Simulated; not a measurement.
Base system: CdSe in the wurtzite structure (space group P6_3mc, No. 186; a = 4.383 Å, c = 7.154 Å).

Level of theory: PBE, PAW, cutoff 420 eV, no SOC.

Before the change:

| Quantity | Value |
|---|---|
| Gap character | direct at Γ |
| Gap between the host's bands | 0.54 eV |

Perturbation: 0.595 electrons added to each cell, a density of 5.0×10^21 cm⁻³, with a uniform compensating background at fixed cell and a 300 K Fermi–Dirac width.

Question: What does the calculation give for the Fermi level from band edge, gap character, largest internal atomic displacement and gap between the host's bands after the change?

Answer: The Fermi level relative to the doped band's edge (positive inside the band; to 0.05 eV) amounts to +2.25 eV; the gap character stays direct at Γ; the largest internal atomic displacement is 0.002 Å; the gap between the host's bands shrinks by 0.12 eV (0.54 eV → 0.42 eV).

Carriers are added with a uniform compensating background; total energy and stress of such cells depend on the potential's zero and are not compared; many-body gap narrowing is missing at this level. Stability against distortions to lower symmetry was not tested.
